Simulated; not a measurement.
Slabs of growing thickness of the unreconstructed (10-10) surface of wurtzite AlN (top plane Al + N, bottom plane Al + N), cut through 2 bonds a cell: one cell (area 15.708 Å²), one k-mesh (8x5x1), Fermi-Dirac smearing 0.025 eV, no spin, all atoms relaxed, both faces alike. ε = E − N × (-462.01 eV), an offset taken to keep the numbers short.

Calculation: PBE (plane waves to 420 eV, PAW).

```csv
atoms N,ε (eV)
12,2.721
16,2.295
20,1.834
24,1.368
28,0.900
36,?
```

Problem. Fit ε = 2Aγ + N δ to the rows given, find the surface energy γ and predict ε for the thickest slab.

Solution. Least squares gives δ = -0.1142 eV an atom and an intercept of 4.108 eV, so γ = 4.108/(2 × 15.708) eV/Å² × 16.02 = 2.10 J/m². For N = 36: 4.108 + 36 × (-0.1142) = -0.003 eV; the run gave -0.036 eV, 0.033 eV from the prediction. Against a separate bulk run in a cell laid along the same planes the thickest slab gives γ = 2.13 J/m².

Left out: N = 8 (under 5 Å).
